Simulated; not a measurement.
The reference is BP in the zinc blende structure (space group F-43m, No. 216; a = 4.5483 Å).

(Cell as relaxed with PBE.)

Levels (PAW, earlier PAW set): PBE (420 eV, no spin-orbit coupling); r2SCAN (500 eV, without spin-orbit coupling).

Each level relaxes its own structure.

| base | PBE | r2SCAN |
|---|---|---|
| volume per atom | 11.76 Å³ | 11.67 Å³ |
| lattice parameter a | 4.548 Å | 4.536 Å |
| band gap | 1.25 eV | 1.41 eV |

Perturbation: full substitution B → Al; the structure is relaxed again.

```csv
quantity,PBE,r2SCAN
volume per atom,20.88 Å³,20.55 Å³
smallest direct gap,3.09 eV,3.90 eV
"hole mass (degenerate bands, along [100])","0.19, 0.56, 0.56 mₑ (at Γ)","0.22, 0.54, 0.54 mₑ (at Γ)"
```

PBE's volume per atom lies 0.33 Å³ above r2SCAN's (1.6 %); PBE's smallest direct gap lies 0.816 eV below r2SCAN's. Neither level is exact; r2SCAN is the comparison here, not a measurement.

Masses are band curvatures over ±0.01 Å⁻¹ around the edge. Whether these cells are dynamically stable was not tested.
